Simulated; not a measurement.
CsSnI$_{3}$ in the cubic perovskite structure (space group Pm-3m, No. 221)

```
CELL_PARAMETERS angstrom
      6.22511     0.00000     0.00000
      0.00000     6.22511     0.00000
      0.00000     0.00000     6.22511
ATOMIC_POSITIONS crystal
  Cs 0.00000 0.00000 0.00000
  Sn 0.50000 0.50000 0.50000
  I  0.00000 0.50000 0.50000
  I  0.50000 0.50000 0.00000
  I  0.50000 0.00000 0.50000
```

Calculations: r2SCAN (PAW, no spin-orbit coupling), earlier PAW set. Γ-centred 6×6×6 mesh, Fermi–Dirac width 0.05 eV.

The volume per atom is 48.25 Å³ and the density comes out as 4.35 g/cm³. The band gap comes out as 0.46 eV, direct at R, the electron mass (degenerate bands, along [100]) is 0.032, 0.78, 0.78 mₑ and the hole mass (principal values) comes out as 0.042 mₑ. The lowest conduction-band minima above the VBM is R along ⟨111⟩ 0.46 eV and the total energy is -6862.874 eV/atom (σ→0; compares only within this code and set-up).

With I present, leaving out spin-orbit coupling can change the band edges. Masses are band curvatures over ±0.01 Å⁻¹ around the edge. One number stands for values within 4 % of each other. No phonon test of stability was made. Many cubic perovskites are stable only at high temperature; tilts and polar distortions were not tested.
